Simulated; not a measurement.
End structure of a slab of composition Te2W (6 atoms a cell, 4.2 Å from the lowest to the highest atom), a constructed model, named by its composition alone, at the in-plane lattice given:

```
CELL_PARAMETERS angstrom
      3.49600     0.00000     0.00000
      0.00000     6.28200     0.00000
      0.00000     0.00000    21.50000
ATOMIC_POSITIONS crystal
  Te 0.50000 0.80150 0.37093
  Te 0.00000 0.29370 0.39955
  W  0.00000 0.89944 0.46370
  W  0.50000 0.54342 0.47337
  Te 0.50000 0.14917 0.53752
  Te 0.00000 0.64137 0.56613
```

Model: 6-atom slab, 9x5x1 mesh, Fermi-Dirac 0.1 eV, dipole correction, single point; on the structure that PBE left; no spin, no spin-orbit, no U.

Question: What is the computed work function of the top face (r2SCAN, at the PBE geometry run with an electronic-structure code)?

Answer: 4.56 eV
